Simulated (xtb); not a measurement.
xtb 6.7.1, GFN1-xTB: Al2(mu-Cl)2(OH)4 ([OH][Al]([OH])[Cl].[OH][Al]([OH])[Cl]), 12 atoms. The geometry is a generated start, not checked to be a minimum at this level.

* **run flags**: --grad
* **method**: GFN1-xTB
* **--acc**: 1 (default)
* **--etemp (K)**: 300 (default)
* **basis functions**: 64
* **valence electrons**: 48

```xyz
12

Al     1.4949     0.0483    -0.0151
Al    -1.4974    -0.0382     0.0245
Cl    -0.0487     1.5989     0.0449
O      2.2562     0.0365     1.4372
H      2.7050     0.0907     2.2640
O      2.2151     0.0894    -1.4879
H      2.5528     0.0859    -2.3671
Cl     0.0473    -1.5900    -0.0045
O     -2.2454    -0.0911     1.4827
H     -2.6059    -0.1510     2.3513
O     -2.2266    -0.0186    -1.4440
H     -2.6473    -0.0609    -2.2859
```

One run each on 1 thread. Values of broydamp tried: 0.02, 0.05, 0.1, 0.2, 0.4 (default), 0.6, 0.8, 1.

**Question.** How does the count of SCC iterations change with broydamp, and where is it least?

**Answer.** Fewest SCC iterations, within one of each other: 0.2 with 10, 0.4 (default) with 9, 0.6 with 9, 0.8 with 9, 1 with 10. The count rises to 14 at 0.02. All converge to one solution.

```json
[
 {"broydamp": "0.02", "SCC iterations": "14", "end": "same solution"},
 {"broydamp": "0.05", "SCC iterations": "13", "end": "same solution"},
 {"broydamp": "0.1", "SCC iterations": "11", "end": "same solution"},
 {"broydamp": "0.2", "SCC iterations": "10", "end": "same solution"},
 {"broydamp": "0.4 (default)", "SCC iterations": "9", "end": "same solution"},
 {"broydamp": "0.6", "SCC iterations": "9", "end": "same solution"},
 {"broydamp": "0.8", "SCC iterations": "9", "end": "same solution"},
 {"broydamp": "1", "SCC iterations": "10", "end": "same solution"}
]
```
